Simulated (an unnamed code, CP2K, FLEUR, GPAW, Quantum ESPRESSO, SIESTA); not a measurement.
# CrBW (Fmmm, 6 atoms in the cell) computed with different codes at matched settings

Self-consistent single point, at a second geometry (lattice scaled by 0.98). First geometry:

```yaml
crystal:
  lattice:
    - [0.00000, 3.79225, 3.84467]
    - [2.29214, 0.00000, 3.84467]
    - [2.29214, 3.79225, 0.00000]
  atoms:
    - { symbol: Cr, position: [0.32893, 0.67107, 0.32893] }
    - { symbol: Cr, position: [0.67107, 0.32893, 0.67107] }
    - { symbol: B, position: [0.75000, 0.75000, 0.75000] }
    - { symbol: B, position: [0.25000, 0.25000, 0.25000] }
    - { symbol: W, position: [0.16570, 0.16570, 0.83430] }
    - { symbol: W, position: [0.83430, 0.83430, 0.16570] }
```

Shared settings, as the unnamed code writes them: kpoints.mp_grid.grid = 6 6 6; scf.occupations.method = fermi_dirac; scf.occupations.width = 0.1 eV. Potentials and cutoffs stand in the table.

```csv
code,model,ΔF from the first geometry (meV/atom),pressure (GPa),largest force (eV/Å),cutoff
FLEUR,"LDA (Vosko-Wilk-Nusair), all-electron FLAPW (FLEUR), scalar-relativistic valence",-19.3,–,0.216,Kmax 4 1/bohr
Quantum ESPRESSO,"LDA (PZ), GBRV 1.5 ultrasoft (LDA) pseudopotentials",-19.0,4.99,0.197,50 Ry
GPAW,"LDA (Perdew-Wang 92), GPAW PAW datasets LDA (gpaw-data 1.0.1)",-27.2,–,0.217,900 eV
unnamed code,"LDA (PW92), PAW files made with PBE",-22.5,4.34,0.207,default
CP2K,"LDA (Pade form), GPW, DZVP-MOLOPT-SR-GTH basis, GTH-PADE potentials (GTH_POTENTIALS)",-98.8,-15.64,0.503,grid 600 Ry
SIESTA,"LDA PW92, numerical atomic orbitals DZP, PseudoDojo LDA standard norm-conserving potentials (rewritten from UPF to PSML)",-28.5,3.49,0.100,grid 400 Ry
```

Size of the force on each atom (eV/Å): Sizes of forces hide their directions.

| code | Cr1 | Cr2 | B3 | B4 | W5 | W6 |
|---|---|---|---|---|---|---|
| FLEUR | 0.216 | 0.216 | 0.000 | 0.000 | 0.066 | 0.066 |
| Quantum ESPRESSO | 0.197 | 0.197 | 0.000 | 0.000 | 0.112 | 0.112 |
| GPAW | 0.217 | 0.217 | 0.000 | 0.000 | 0.098 | 0.098 |
| unnamed code | 0.207 | 0.207 | 0.000 | 0.000 | 0.112 | 0.112 |
| CP2K | 0.220 | 0.220 | 0.000 | 0.000 | 0.503 | 0.503 |
| SIESTA | 0.100 | 0.100 | 0.000 | 0.000 | 0.069 | 0.069 |

A dash marks a value that a program does not give, or that is left out as unsure.

On the unnamed code's run: spin-orbit coupling is off. Spin polarisation is off.

The spread over the programs that give each value: ΔF from the first geometry within 79.8 meV/atom; pressure within 20.63 GPa; largest force within 0.403 eV/Å.

CP2K and SIESTA use small atom-centred bases, whose incompleteness enters pressures, forces and empty levels differently from a plane-wave cutoff. FLEUR treats all electrons, but the usual bases taken here (sphere radii, linearisation, local orbitals, empty states) were not tested for convergence, so the values are no reference for the others. The unnamed code's pressure is given at a fixed set of plane waves, as the other plane-wave codes print theirs; with its correction for the finite basis it is 4.45 GPa. The pressure of GPAW is left out: its cutoff lies under the one at which its stress was checked. The same LDA comes in different parametrisations, which differ slightly. In the pressure, CP2K (by 20.30) and SIESTA (by 1.18) lie more than 1 GPa from the median of the plane-wave programs.

The starting cell comes from a database of computed structures (which also holds hypothetical and non-ambient phases and stackings), without a prior relaxation at this level. For this run, on top of that: lattice scaled by 0.98.

Keys are those of the unnamed code.
